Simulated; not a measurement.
BP (R3m), the program with PBEsol with spin-orbit coupling, rigid bands: Condition of this run: uniaxial stress along [111] of -2 GPa (compression positive) (the target of the relaxation). band gap 1.09 eV, N_c = 4.17e19 cm⁻³ and N_v = 1.73e19 cm⁻³ at 300 K, conductivity masses of 0.330 mₑ (electrons) and 0.413 mₑ (holes). Take k_BT = 0.02585 eV.

Task: What built-in voltage has an abrupt junction with N_A = 1e17 and N_D = 1e17 cm⁻³, all dopants ionised?

Result: V_bi = E_g/e − (k_BT/e) ln(N_c N_v/(N_A N_D)) = 1.09 − 0.02585 × 11.19 = 0.80 V. It follows the computed gap one for one.

Task: Find the intrinsic carrier density and the intrinsic Fermi level.

Result: n_i = √(N_c N_v) exp(−E_g/2k_BT) = 2.69e19 × exp(−21.08) = 1.9e10 cm⁻³. The level lies (k_BT/2) ln(N_v/N_c) = -11 meV from mid-gap (positive towards the conduction band). Each 0.1 eV added to the gap lowers n_i by a factor of 6.9.

Task: A film of it is 5 nm thick. Estimate the confinement energies in an infinite well.

Result: ħ²π²/(2m t²) = 0.376 eV·nm²/(m/mₑ × t²) gives 45.6 meV for electrons and 36.4 meV for holes, so the gap would widen to about 1.17 eV. Finite barriers and nonparabolic bands lower this, and with several valleys or bands the heaviest mass along the normal sets the lowest level, not this average.

Rigid, parabolic bands with the computed gap; masses take one relaxation time for all states.
